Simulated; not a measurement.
**Response to strain in SrTe**

The parent structure is SrTe in the rock salt structure (space group Fm-3m, No. 225; a = 6.6067 Å).

Strains are applied to the cell and any free atomic positions relax.

All numbers come from PBEsol (plane waves to 420 eV, PAW, without spin-orbit coupling).

Notes on the quantities. energy relative to the base: free energy F.

```csv
isotropic strain (%),energy relative to the base (meV/atom)
-2,15.5
-1,3.7
-0.5,?
0,0.0
0.5,0.9
1,3.5
2,13.5
2.5,20.8
3,29.5
```

### Question
Fit ΔE = Aε² + Bε³ (ε in %) to the rows shown and predict the withheld row.

### Answer
Least squares on the printed values gives A = 3.63 and B = -0.12 meV/atom (largest residual 0.1 meV/atom); this predicts 0.9 meV/atom, and the run gives 0.9 meV/atom, in agreement.

Whether these cells are dynamically stable was not tested.

The program is a quantum-chemistry and plane-wave code.
